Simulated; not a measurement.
Input and output of a self-consistent single point for Hf₂Si (Fmm2, 6 atoms in the cell) (unnamed code).

Method of the run: PBEsol, default PAW files made with PBE (plane waves; the unnamed code).

```
CELL_PARAMETERS angstrom
     -3.28518     3.28518     2.59057
      3.28518    -3.28518     2.59057
      3.28518     3.28518    -2.59057
ATOMIC_POSITIONS crystal
  Hf 0.84351 0.65649 0.50000
  Hf 0.15649 0.34351 0.50000
  Hf 0.66187 0.16187 0.82374
  Hf 0.34351 0.84351 0.18702
  Si 0.75000 0.75000 0.00000
  Si 0.25000 0.25000 0.00000
```

Reference input (self-consistent single point, DFT, PBEsol, plane waves, default PAW files made with PBE): basis.ecutwfc = 420 eV; kpoints.mp_grid.grid = 7 7 7; hamiltonian.xc = pbesol; hamiltonian.pseudopotentials = {kind: paw} (the program's default PAW files); scf.occupations.method = gaussian; scf.occupations.width = 0.1 eV. This run's input differs from it in these lines:

```diff
@@ -24,4 +24,3 @@
   occupations:
-    method: gaussian
-    width: 0.1
+    method: tetrahedron
 output:
```

The program printed (abridged):

```
SCF iter   1: F=—  HF=-63639.821793 eV  |F-HF|=—  |Δ(HF+E_count)|=         —  Δρ=4.13e-3  dr2=2.25e-2  ethr=1.77e-3  ⟨swp⟩=5.9  Hψ=14999  notcnv=0  defer=19
all-band conjugate gradients solve this SCF's bands
preconditioner: auto → Kerker (q_TF=auto, 2.729 Å⁻¹)
SCF iter   2: F=—  HF=-63639.819398 eV  |F-HF|=—  |Δ(HF+E_count)|=   2.39e-3  Δρ=2.47e-3  dr2=9.56e-3  ethr=2.01e-5  ⟨swp⟩=2.0  Hψ=6229  notcnv=0  defer=361
SCF iter   3: F=—  HF=-63639.818260 eV  |F-HF|=—  |Δ(HF+E_count)|=   1.14e-3  Δρ=6.38e-4  dr2=5.84e-4  ethr=8.53e-6  ⟨swp⟩=2.5  Hψ=6950  notcnv=0  defer=361
   [... lines left out ...]
SCF iter   7: F=—  HF=-63639.817625 eV  |F-HF|=—  |Δ(HF+E_count)|=   4.90e-7  Δρ=1.48e-5  dr2=3.58e-7  ethr=8.93e-11  ⟨swp⟩=9.0  Hψ=23904  notcnv=0
SCF iter   8: F=-63639.817624 eV  HF=-63639.817624 eV  |F-HF|=8.72e-9  |Δ(HF+E_count)|=   9.29e-7  Δρ=4.22e-6  dr2=1.49e-8  ethr=8.93e-11  ⟨swp⟩=4.1  Hψ=20728  notcnv=0
the band table was not solved further: it holds the bands as the self-consistency loop left them (on a frozen-density pass, as that pass's own solve left …
SCF 1 converged in 8 iterations: F = -63639.817624 eV  dr2 = 1.49e-8
Stability not checked (fill_not_monotonic)
Free energy (F): -63639.817624 eV
Internal energy: -63639.817555 eV  (E = F + TS)
E sigma→0 (E₀):  -63639.817624 eV
Entropy (-TS):   -0.000069 eV (-0.012 meV/atom)
Fermi energy:    18.020784 eV
--- Forces (eV/Å), atoms counted from 1 ---
  atom   1  Hf     0.05188935     0.02675601     0.00000000
  atom   2  Hf     0.02675601     0.05188935     0.00000000
  atom   3  Hf    -0.25992224    -0.25992224     0.00000000
  atom   4  Hf     0.11870599     0.11870599     0.00000000
  atom   5  Si     0.03128391     0.03128391    -0.00000000
  atom   6  Si     0.03128391     0.03128391    -0.00000000
--- Stress (GPa, compression-positive) ---
       -3.842250      -0.432181       0.000000
       -0.432181      -3.842250      -0.000000
        0.000000      -0.000000      -3.163226
  P = ⅓ Tr σ = -3.6159 GPa (-36.159 kbar)
  The stress holds the Pulay correction. Without it, at fixed plane waves, as pw.x and ABINIT print it: P = -3.6559 GPa
```

The run converged in 8 iterations. Against the reference run the free energy goes up by 1.3 meV/atom, the pressure moves little (-3.59 to -3.62 GPa) and the largest force goes from 0.346 to 0.368 eV/Å. The rise in free energy comes from the smearing's entropy term, which the tetrahedron run nearly lacks: the energies extrapolated to zero smearing agree to about 1 meV per cell. In a metal, forces and stress under the tetrahedron method need not agree with its energy, so the change in force is no sign of better forces; a smearing scheme is preferable for them.

The starting cell comes from a database of computed structures (which also holds hypothetical and non-ambient phases and stackings), without a prior relaxation at this level. Its lattice was rescaled by up to half a per cent. One atom was moved a little off its site on purpose, which lowers the crystal's symmetry to Fmm2. With a pressure of about -4 GPa the cell is away from its equilibrium volume at this level. The unnamed code's pressure includes its estimate of the finite-basis (Pulay) stress.

Cost on one core of a shared machine: roughly 60 s.

Keys are those of the unnamed code.
